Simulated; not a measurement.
**Unnamed-code run on RuSi (P2_13, 8 atoms in the cell): self-consistent single point**

Level of theory: LDA (PW92), default PAW files made with PBE (plane waves; the unnamed code).

The input file:

Unnamed-code input:
```yaml
crystal:
  lattice:
    - [4.68590000, 0.00000000, 0.00000000]
    - [0.00000000, 4.68590000, 0.00000000]
    - [0.00000000, 0.00000000, 4.68590000]
  atoms:
    - { symbol: Si, position: [0.16200000, 0.33800000, 0.66200000] }
    - { symbol: Si, position: [0.66200000, 0.16200000, 0.33800000] }
    - { symbol: Si, position: [0.83800000, 0.83800000, 0.83800000] }
    - { symbol: Si, position: [0.33800000, 0.66200000, 0.16200000] }
    - { symbol: Ru, position: [0.87200000, 0.62800000, 0.37200000] }
    - { symbol: Ru, position: [0.37200000, 0.87200000, 0.62800000] }
    - { symbol: Ru, position: [0.12800000, 0.12800000, 0.12800000] }
    - { symbol: Ru, position: [0.62800000, 0.37200000, 0.87200000] }
basis:
  ecutwfc: 420.0
kpoints:
  mp_grid: { grid: [5, 5, 5] }
hamiltonian:
  xc: lda
  pseudopotentials: { kind: paw }
scf:
  occupations: { method: fermi_dirac, width: 0.01 }
output:
  forces: true
  eigenvalues: true
  stress: true
```

The program printed (abridged):

```
WARN dft: RAYON_NUM_THREADS=1 ignored (pool sized by the plan → 1); use --threads N
Pseudopotentials: kind: paw
Pseudopotential: Si, paw, valence charge 4
Pseudopotential: Ru, paw, valence charge 16
Crystal: 8 atoms, lattice volume = 102.891 Å³
Basis set: ecut = 420 eV, 2007 PW (Γ)
Bands: 48, of which v1, the nominal top of the filled ones, is band 40 counted from 1 (39 counted from 0)
Symmetry: 12 space group operations
Space group: P213 (ITA 198), of the structure as read, at distance tolerance 4.7e-5 Å
k-points: 11 of 125 (time reversal used)
PAW frozen core: Si, regenerated for the run's functional, and the local potential with it
PAW frozen core: Ru, regenerated for the run's functional, and the local potential with it
Initial density: superposition of atomic densities (neutral atoms: chi_scale 0, normalization atom), corrected by the library's trained network
Initial wavefunctions: pseudopotential atomic-orbital guess
Eigensolver: davidson
Functional: x = slater, c = lda
SCF iter   1: F=—  HF=-25473.330245 eV  |F-HF|=—  |Δ(HF+E_count)|=         —  Δρ=1.21e-2  dr2=9.74e-2  ethr=1.77e-3  ⟨swp⟩=6.5  Hψ=2008  notcnv=0
all-band conjugate gradients solve this SCF's bands
preconditioner: auto → Resta (q_TF=auto, 2.616 Å⁻¹)
SCF iter   2: F=—  HF=-25473.311586 eV  |F-HF|=—  |Δ(HF+E_count)|=   1.87e-2  Δρ=5.81e-3  dr2=2.09e-2  ethr=1.22e-4  ⟨swp⟩=2.0  Hψ=674  notcnv=0  defer=30
SCF iter   3: F=—  HF=-25473.306682 eV  |F-HF|=—  |Δ(HF+E_count)|=   4.90e-3  Δρ=8.60e-4  dr2=5.40e-4  ethr=2.61e-5  ⟨swp⟩=2.3  Hψ=812  notcnv=0  defer=30
SCF iter   4: F=—  HF=-25473.306524 eV  |F-HF|=—  |Δ(HF+E_count)|=   1.58e-4  Δρ=1.38e-4  dr2=1.67e-5  ethr=6.75e-7  ⟨swp⟩=2.0  Hψ=891  notcnv=0  defer=30
SCF iter   5: F=—  HF=-25473.306522 eV  |F-HF|=—  |Δ(HF+E_count)|=   2.56e-6  Δρ=2.76e-5  dr2=4.73e-7  ethr=2.08e-8  ⟨swp⟩=2.0  Hψ=768  notcnv=0  defer=30
SCF iter   6: F=-25473.306522 eV  HF=-25473.306522 eV  |F-HF|=2.38e-8  |Δ(HF+E_count)|=   1.19e-7  Δρ=6.14e-6  dr2=3.82e-8  ethr=1.25e-10  ⟨swp⟩=9.2  Hψ=2270  notcnv=0
SCF 1 converged in 6 iterations: F = -25473.306522 eV  dr2 = 3.82e-8
SCF converged after 6 iterations
Free energy (F): -25473.306522 eV
Harris-Foulkes:  -25473.306522 eV  (|F-HF|=2.38e-8)
Internal energy: -25473.306521 eV  (E = F + TS)
E sigma→0 (E₀):  -25473.306521 eV
Entropy (-TS):   -0.000000 eV (-0.000 meV/atom)
Fermi energy:    18.327725 eV
--- Per-component energies (eV) ---
  E_band       = -354.219169
  E_kinetic    = 2250.002711
  E_local      = -6980.073343  (includes V_loc(G=0)·N_el)
  E_nonlocal   = 1500.777609
  E_hartree    = 2474.704801
  E_xc         = -989.950937
  E_vxc        = -1160.767726  (∫ρ·V_xc dr)
  E_paw        = -15312.119753  (= ΣΔE_a)
  E_vpaw       = -913.551645  (= ΣTr[D̂ρ^β])
  E_aug_tail   = -0.000842  (compensation charges beyond the density's cutoff)
  E_ewald      = -8419.270830
  E_core_change = 2.624063  (= ΣΔE_core)
  E_smearing   = -0.000000  (= −TS)
  E_closure    = 0.000000  (closes the sum)
  Σ components = -25473.306522   (vs F -25473.306522, Δ=0.00e0)
--- Forces (eV/Å), atoms counted from 1 ---
  atom   1  Si     0.05902699    -0.05902699     0.05902699
  atom   2  Si     0.05902699     0.05902699    -0.05902699
  atom   3  Si    -0.05902699    -0.05902699    -0.05902699
  atom   4  Si    -0.05902699     0.05902699     0.05902699
  atom   5  Ru    -0.08016472     0.08016472    -0.08016472
  atom   6  Ru    -0.08016472    -0.08016472     0.08016472
  atom   7  Ru     0.08016472     0.08016472     0.08016472
  atom   8  Ru     0.08016472    -0.08016472    -0.08016472
  max |Σ_I F_I| component: 1.39e-16 eV/Å
--- Stress (GPa, compression-positive) ---
       -2.803960       0.000000      -0.000000
        0.000000      -2.803960       0.000000
       -0.000000       0.000000      -2.803960
  P = ⅓ Tr σ = -2.8040 GPa (-28.040 kbar)
  The stress holds the Pulay correction. Without it, at fixed plane waves, as pw.x and ABINIT print it: P = -2.8503 GPa
--- Band table (eV; the first three rows and the last of 11) ---
  k-point 0: bands = ["-54.3656", "-54.3114", "-54.3114", "-54.3114", "-24.6809", "-24.6809", "-24.6809", "-24.4950", "-24.4950", "-24.4950", "-24.4899", "-24.3268", "-24.3268", "-24.2596", "-24.2596", "-24.2596", "5.6249", "9.7905", "9.7905", [...]
  k-point 1: bands = ["-54.3616", "-54.3223", "-54.3102", "-54.3057", "-24.7067", "-24.6877", "-24.6392", "-24.5316", "-24.5157", "-24.4970", "-24.4400", "-24.3241", "-24.3116", "-24.2713", "-24.2697", "-24.2562", "5.9140", "8.9731", "9.8366", [...]
  k-point 2: bands = ["-54.3510", "-54.3366", "-54.3073", "-54.3050", "-24.7125", "-24.7024", "-24.5924", "-24.5517", "-24.5404", "-24.5213", "-24.3798", "-24.3324", "-24.2894", "-24.2840", "-24.2825", "-24.2638", "6.7242", "7.8621", "10.0177", [...]
  k-point 10: bands = ["-54.3335", "-54.3305", "-54.3189", "-54.3168", "-24.6817", "-24.6733", "-24.6426", "-24.6303", "-24.4911", "-24.4764", "-24.4283", "-24.4108", "-24.2712", "-24.2632", "-24.2473", "-24.2412", "8.4358", "8.8475", "9.2711", [...]
```

The run converged in 6 iterations.

The starting cell has typed, rounded lattice constants, without a prior relaxation at this level. Its lattice was rescaled by up to half a per cent. Spin polarisation is off. The unnamed code's pressure includes its estimate of the finite-basis (Pulay) stress.
